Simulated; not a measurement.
Consider the strain energy of CaO, cell A over cell B. The value is E(A) − E(B), in meV per atom.

A: CaO (rock salt, Fm-3m), 2 atoms in the cell, strained: lattice held at the given values, k-point mesh 10×10×10 on the run's own vectors.
```xyz
2
Lattice="3.6487 0.0000 0.0000 1.8243 3.1598 0.0000 1.8243 1.0533 2.9791" Properties=species:S:1:pos:R:3 pbc="T T T"
Ca     0.0000     0.0000     0.0000
O      3.6487     2.1066     1.4896
```

B: CaO (rock salt, Fm-3m), 2 atoms in the cell, strained: lattice held at the given values, k-point mesh 11×11×11 on the run's own vectors.
```yaml
crystal:
  lattice:
    - [3.40189, 0.00000, 0.00000]
    - [1.70095, 2.94612, 0.00000]
    - [1.70095, 0.98204, 2.77763]
  atoms:
    - { symbol: Ca, position: [0.00000, 0.00000, 0.00000] }
    - { symbol: O, position: [0.50000, 0.50000, 0.50000] }
```

Plane-wave PAW calculations with the program, its PAW set soft_1, cutoff 420 eV, 500 eV for r2SCAN. The structures are at rest with PBE, within the held lattices; other levels are single points on them. HSE06 runs on coarser k-point meshes, mended by the PBE difference between the two meshes. Neutral cells; Fermi-Dirac smearing of at most 0.05 eV in the solids, energies taken to zero width. The lattices are those relaxed with PBE or held as stated, so at other levels the solids can be strained, which adds to the spread. A dispersion term (D3(BJ), or D4 for r2SCAN) was computed beside these levels and is taken off wherever the name lacks it. Static lattices, no vibrational contributions. No phonons were computed, so the higher form may be unstable once its symmetry is let go.

Q: Estimate the value that HSE06 returns for this input.

A: 199 meV/atom for A less B, so CaO (rock salt, Fm-3m) (B) lies lower.

Q: List the value at the remaining levels and say how far they part.

A: 
| Method | value (meV/atom) | less HSE06 |
|---|---|---|
| PBE | 155 | -44 |
| r2SCAN | 205 | 6 |

The levels span 50 meV/atom, from PBE (155) to r2SCAN (205).
